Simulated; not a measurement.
## Computed paths: interstitial Li in Zn(GaSe2)2 (I-4), charge state +1

Consider interstitial Li in Zn(GaSe2)2 (I-4), charge state +1. The numbers are results of PBE, PAW (plane waves to 420 eV), not measurements.

Cell of 56 host sites held at the relaxed PBE lattice; the Γ point alone; Fermi-Dirac width 0.01 eV, spin-restricted; finite-size errors left in. Static, classical nuclei. The charge state is imposed; whether it is stable for some Fermi level was not computed. Sites that were not tried may lie lower.

Barriers: single points on a 2×2×2 k-point mesh shifted by half a step at the bands' geometries.

```json
[
 {"Route": "one Li atom jumps by itself", "Start site over the lowest site run (eV)": "0.00", "Hop (Å)": "2.54", "Forward barrier (eV)": "0.88", "Backward barrier (eV)": "0.16", "Neighbours at the start": "4 Se at 2.47 Å", "Neighbours at the saddle": "2 Se at 2.34, Se at 3.00 Å", "Saddle order": "not checked", "Forward, on the band's own sampling (eV)": "0.84"},
 {"Route": "one Li atom jumps by itself", "Start site over the lowest site run (eV)": "0.00", "Hop (Å)": "4.96", "Forward barrier (eV)": "1.31", "Backward barrier (eV)": "0.59", "Neighbours at the start": "4 Se at 2.47 Å", "Neighbours at the saddle": "Ga at 2.56, Ga at 2.57; Se at 2.40, Se at 2.42, Se at 2.46; Zn at 2.52 Å", "Saddle order": "not checked", "Forward, on the band's own sampling (eV)": "1.34"}
]
```

Paths come from CI-NEB runs. Of the routes that converged and passed our checks, the lowest saddle point lies 0.88 eV above the lowest of the sites run (one Li atom jumps by itself); other sites, such as split forms, and other routes may lie lower.
